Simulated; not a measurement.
Consider a 16-atom cell of (Ru,Mo) built as hexagonal close-packed but turned into a distorted body-centred cubic arrangement by a pre-relaxation with a learned potential, before the start below; site fractions Ru 0.125, Mo 0.875, short-range order -0.05 in the first shell of the original close-packed sites (0 is random, a negative value favours unlike neighbours), space group C2/m at the end, an ordered arrangement that its symmetry holds. Its start:

```xyz
16
Lattice="0.0041 -4.4642 -4.4652 -0.0041 4.4642 -4.4652 6.3080 -0.0155 4.4652" Properties=species:S:1:pos:R:3 pbc="T T T"
Mo     1.5803    -1.1185    -3.3575
Mo     6.3023     1.1015     1.1182
Mo     6.3064    -3.3627     1.1144
Mo     4.7345    -1.1244     1.1188
Mo     3.1446     1.1051    -3.3509
Mo     3.1487    -3.3591    -3.3469
Mo     1.5762     3.3457    -3.3403
Mo     4.7345    -1.1244    -3.3514
Mo     3.1644    -1.1308    -1.1163
Mo     1.5741     1.1030    -1.1163
Ru     1.5602     1.1322    -5.5815
Mo    -0.0071     3.3462    -5.5815
Mo     4.7384     1.1058    -1.1163
Mo     4.7127    -3.3560    -1.1163
Ru     3.1625     3.3271    -1.1163
Mo     0.0310    -1.1146    -5.5815
```

All values below come from r2SCAN (plane waves to 500 eV, PAW). Spin–orbit coupling is left out; the runs are not spin-polarised. Its k-point mesh 6×6×6, Fermi–Dirac width 0.05 eV.

### Question
Predict the alloy's volume and bond lengths.

### Answer
volume per atom: 15.41 Å³
Mo–Mo bonds: 2.894 Å on average, from 2.641 to 3.214 (85)
Mo–Ru bonds: 2.903 Å on average, from 2.655 to 3.191 (26)
Ru–Ru bonds: 2.903 Å on average, from 2.903 to 2.903 (1)
check of the structure type (hexagonal close-packed): not passed, as the cell is close to body-centred cubic: over a tenth of the atoms count other neighbours than the ideal type within 1.2 times their shortest bond (scaled by covalent radii), so no mixing enthalpy is given
